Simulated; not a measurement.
Consider BaS in the rock salt structure (space group Fm-3m, No. 225; a = 6.428 Å).

(Cell as relaxed with PBE.)

Levels (PAW): PBE (420 eV, no spin-orbit coupling); r2SCAN (500 eV, spin-orbit coupling left out).

Each level relaxes its own structure.

| quantity | PBE | r2SCAN |
|---|---|---|
| volume per atom | 33.20 Å³ | 33.15 Å³ |
| lattice parameter a | 642.8 pm | 642.5 pm |
| band gap | 2.23 eV | 2.58 eV |
| gap character | indirect, Γ → X | indirect, Γ → X |
| electron mass | 1.3 mₑ along k, 0.34 mₑ across | 1.3 mₑ along k, 0.34 mₑ across |
| hole mass (degenerate bands, along [100]) | 0.23, 2.7, 2.7 mₑ | 0.24, 2.8, 2.8 mₑ |

PBE's volume per atom lies 0.05 Å³ above r2SCAN's (0.2 %); PBE's lattice parameter a lies 0.3 pm above r2SCAN's (0.1 %); PBE's band gap lies 0.35 eV below r2SCAN's; the two agree on the gap character and electron mass. Neither level is exact; r2SCAN is the comparison here, not a measurement.

Effective masses come from finite differences of ±0.01 Å⁻¹. Along k means along the line from Γ to the band edge. Stability against distortions was not tested.
